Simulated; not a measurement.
```xyz
15
Lattice="2.7773 0.0000 0.0000 -1.3886 2.4052 0.0000 0.0000 0.0000 35.3572" Properties=species:S:1:pos:R:3 pbc="T T T"
Pt     0.0000     0.0000     0.0179
Pt     0.0000     3.2069     2.3571
Pt     0.0000     1.6035     4.6964
Pt     0.0000     3.2069     7.0655
Pt     0.0000     1.6035     9.4345
Pt     0.0000     3.2069    11.8037
Pt     0.0000     1.6035    14.1429
Pt     0.0000     0.0000    16.4821
Pt     0.0000     1.6035    18.8513
Pt     0.0000     0.0000    21.2203
Pt     0.0000     1.6035    23.5894
Pt     0.0000     0.0000    25.9286
Pt     0.0000     3.2069    28.2679
Pt     0.0000     0.0000    30.6370
Pt     0.0000     3.2069    33.0060
```

All values below come from PBE (plane waves to 420 eV, PAW). Scalar-relativistic, without spin–orbit coupling. Its k-point mesh 27×27×3, Fermi–Dirac width 0.1 eV.

Problem. Which polytype is this, and how does it compare with the cubic form?

Solution. Pt 15R (hchhh), stacking ACBCBCBABABACAC, hexagonality 80 %, space group R-3m (a stacking that need not occur in nature); +48 meV/atom against 3C, layer spacing over a = 0.8487 (ideal 0.8165).
